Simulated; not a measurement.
Amorphous Zr₄₀O₇₈, 118 atoms at 5.74 g/cm³, one PBE-relaxed geometry, zone centre. Methods: PBE, scalar-relativistic without spin-orbit coupling; r2SCAN, scalar-relativistic without spin-orbit coupling; HSE06, scalar-relativistic without spin-orbit coupling. Plane waves to 420 eV (r2SCAN 500 eV); exact exchange is cut at the cell's faces. PBE ran without spin polarisation, r2SCAN and HSE06 with it. Both of these ended with no net moment but with small opposed local moments (0.59 μB per cell in absolute sum), so their shifts against PBE hold a change of spin state too. Whether another spin state lies lower was not tested. The usual formal charges leave 4 electrons over, so the level spacing at the Fermi energy parts defect or band states and needn't be the band gap. At PBE the levels at the filled edge of the gap are localised (band-tail or defect states), and the nearest spread-out levels lie 3.6 eV apart at the zone centre.

Preparation: random packing, a CHGNet melt and quench, and a DFT relaxation. O atoms were pushed apart under 1.9 Å during the dynamics, to hinder bonds among them. The hot cell started wider than the set density and was brought back towards it in steps. It is the lowest in DFT energy of 4 quenches. It is a model cell: composition and starting density were chosen by hand, and all elements were melted together. No dispersion term was used. Its density started from a set value of 5.60 and ended at 5.74 g/cm³. Cooling (nominally 240 K/ps over its main leg) ran many orders faster than in experiment, which tends to leave more defects and strain. Values belong to this one cell and scatter from quench to quench. The volume was free in the relaxation, at fixed shape. Stress components on the final sampling reach 1.1 GPa.

The relaxation ran on the zone centre alone. At PBE the level spacing at the Fermi energy is 0.40 eV on a 2×2×2 Γ-centred mesh, and the spacing at the zone centre alone 0.44 eV.

Task: What zone-centre spacing does r2SCAN give, roughly?

Result: 0.43 eV (-0.01 eV against PBE).

Task: What zone-centre spacing does HSE06 give, roughly?

Result: 0.88 eV (+0.44 eV against PBE).

The highest filled and the lowest empty state spread over these numbers of atoms (participation numbers): PBE: 8.6 and 16.5; r2SCAN: 9.0 and 14.1; HSE06: 7.9 and 14.5.
